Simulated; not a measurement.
SnS (F-43m, No. 216; start mp-10013; another space group than a measured phase of this formula), treated with PBE0 form with 20 % exact exchange (PAW).

Numerical settings: plane-wave cutoff 460 eV, 8×8×8 k mesh, Fermi–Dirac smearing 0.01 eV, scalar-relativistic PAW data made under PBE.

Cell (relaxed with PBEsol):

```cif
data_SSn
_chemical_formula_sum 'Sn1 S1'
_space_group_name_H-M_alt 'P 1'
_space_group_IT_number 1
_cell_length_a 4.53857
_cell_length_b 4.53857
_cell_length_c 4.53857
_cell_angle_alpha 60.000
_cell_angle_beta 60.000
_cell_angle_gamma 60.000
loop_
_space_group_symop_operation_xyz
  'x, y, z'
loop_
_atom_site_label
_atom_site_type_symbol
_atom_site_fract_x
_atom_site_fract_y
_atom_site_fract_z
_atom_site_occupancy
Sn1 Sn 0.00000 0.00000 0.00000 1
S1 S 0.25000 0.25000 0.25000 1
```

Q: Predict the band gap, smallest direct gap on the k points sampled and Γ–Γ gap.

A: 
- band gap: 0.76 eV (on the SCF k mesh)
- smallest direct gap on the k points sampled: 1.50 eV
- Γ–Γ gap: 5.65 eV

Note: cell and atoms aren't relaxed at this level (pressure 1.5 GPa).

Spin–orbit coupling is not included.

The computed numbers hold no vibrational or temperature effects.

It cost around 3 core-minutes (rough) of CPU time.

A start named mp-… is a Materials Project structure, which can be a computed phase never made.

The program is a code for electronic structure.
